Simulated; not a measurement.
Be on the Si site in 4H silicon carbide (start: the Si(h) site; 256-site cell, 2×2×1 shifted sampling). Level of theory: PBE, PAW (plane waves to 420 eV). Total energies of the localised charge states, counted from that of charge 0, and their image corrections (point charge with alignment); the host's valence-band maximum lies at 9.362 eV on the cells' energy zero and its gap is 2.22 eV.

```json
[
 {"charge": "0", "moment (μB)": "not spin-polarised", "E − E(first) (eV)": "0.000", "correction (eV)": "0.000"},
 {"charge": "−1", "moment (μB)": "1.0", "E − E(first) (eV)": "9.386", "correction (eV)": "0.168"},
 {"charge": "−2", "moment (μB)": "not spin-polarised", "E − E(first) (eV)": "19.013", "correction (eV)": "0.565"}
]
```

Task: Derive the transition levels above the valence-band maximum and say which of them are thermodynamic.

Result: A level is the Fermi energy at which two charges have equal formation energy: ε(q/q′) = [E(q′) + corr(q′) − E(q) − corr(q)] / (q − q′) − E_VBM.
ε(0/−1) = [(9.386 + 0.168) − (0.000 + 0.000)] / 1 − 9.362 = 0.19 eV
ε(−1/−2) = [(19.013 + 0.565) − (9.386 + 0.168)] / 1 − 9.362 = 0.66 eV
Thermodynamic levels at least 0.1 eV inside the gap: (0/−1) at 0.19 eV; (−1/−2) at 0.66 eV. They hold to tenths of an eV in this cell. Charge 0 was run only without spin polarisation: a triplet with its two holes parallel wasn't tried and, if lower in energy, would raise (0/−1). Charges with a result: +1, 0, −1, −2. Others weren't obtained, and one of them could lie lower, also by skipping a charge. At charge +1 the carrier sat in host band states, shallow at most. Flagged in the runs: a doubtful potential alignment, a host whose relaxation on this sampling wasn't shown to rest.
